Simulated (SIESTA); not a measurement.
Band structure of HgI (I4/mmm, 4 atoms in the cell).

```xyz
4
Lattice="-2.5352 2.5352 5.8858 2.5352 -2.5352 5.8858 2.5352 2.5352 -5.8858" Properties=species:S:1:pos:R:3 pbc="T T T"
Hg     0.0000     0.0000    10.4584
Hg     0.0000     0.0000     1.3132
I      0.0000     0.0000     7.7036
I      0.0000     0.0000     4.0681
```

Method: LDA PW92, numerical atomic orbitals DZP, PseudoDojo LDA standard norm-conserving potentials (rewritten from UPF to PSML) run with SIESTA 5.4.2.

Settings: XC.functional = LDA; XC.authors = PW92; potentials = PseudoDojo LDA standard; PAO.BasisSize = DZP; PAO.EnergyShift = 0.01 Ry; MeshCutoff = 300 Ry; kgrid.MonkhorstPack = 5 5 5; OccupationFunction = FD; ElectronicTemperature = 0.02 eV; MaxSCFIterations = 150; SCF.Mixer.Method = Pulay; SCF.Mixer.Weight = 0.25; SCF.Mixer.History = 6; SCF.DM.Tolerance = 1.0E-04.

The starting cell comes from a database of computed structures (which also holds hypothetical and non-ambient phases and stackings), without a prior relaxation at this level. Spin-orbit coupling is off. Values carry the incompleteness of an atom-centred basis.

Question: Predict the gap along the standard path and the places of the band edges.

Answer: The gap along the path is 1.84 eV, from a point between S and Γ to P; the smallest direct gap on it is 2.32 eV.

Levels in eV from the top of the valence band on the path, bands 24 to 28:
```csv
point,24,25,26,27,28
Γ,-1.38,-1.38,-0.80,-0.80,3.34
X,-1.99,-1.57,-1.16,-0.67,2.99
Y,-1.60,-1.57,-0.79,-0.65,2.99
S,-1.17,-0.50,-0.28,-0.12,3.42
Z,-1.86,-0.75,-0.41,-0.41,2.85
S1,-1.17,-0.50,-0.28,-0.12,3.42
N,-0.77,-0.69,-0.65,-0.03,2.53
P,-2.31,-0.88,-0.87,-0.48,1.84
Y1,-1.60,-1.57,-0.79,-0.65,2.99
```

Higher empty bands are left out: an atom-centred basis made for the valence describes them poorly.
